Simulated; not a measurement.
The reference is LiH in the rock salt structure (space group Fm-3m, No. 225; a = 4.0075 Å). Axes: x, y, z lie along the cube axes.

Computed with an electronic-structure code, PBE, PAW, cutoff 420 eV, no spin-orbit coupling, earlier PAW set.

For the base:

| Item | Value |
|---|---|
| Pressure | 0.0 kbar |
| Valley order | X along ⟨100⟩ 2.98 eV |
| Electron mass | 0.12 mₑ along k, 1.0 mₑ across (at X) |

The change: strain tensor (xx, yy, zz, yz, xz, xy) = (+0.40, +0.56, −0.01, +0.59, +0.70, +1.82) %, atoms relaxed at fixed cell.

Q: What happens to the energy relative to the base?

A: The energy increases by 2.1 meV/atom.

Q: What happens to the pressure?

A: The pressure (mean of the normal stresses, compression positive) goes from zero to -3.2 kbar.

Q: How does this affect the valley order?

A: The valley order (the lowest conduction-band minima on the path, energy above the VBM, named in the base's zone) becomes X along [010] 2.94 eV; X along [100] 2.96 eV; X along [001] 3.01 eV (base: X along ⟨100⟩ 2.98 eV).

Q: Predict the new electron mass.

A: The electron mass stays 0.12 mₑ along k, 1.0 mₑ across (at X).

The levels and masses belong to the bands next to the band gap. Masses are band curvatures over ±0.01 Å⁻¹ around the edge. Along k means along the line from Γ to the band edge. Stability against distortions was not tested.
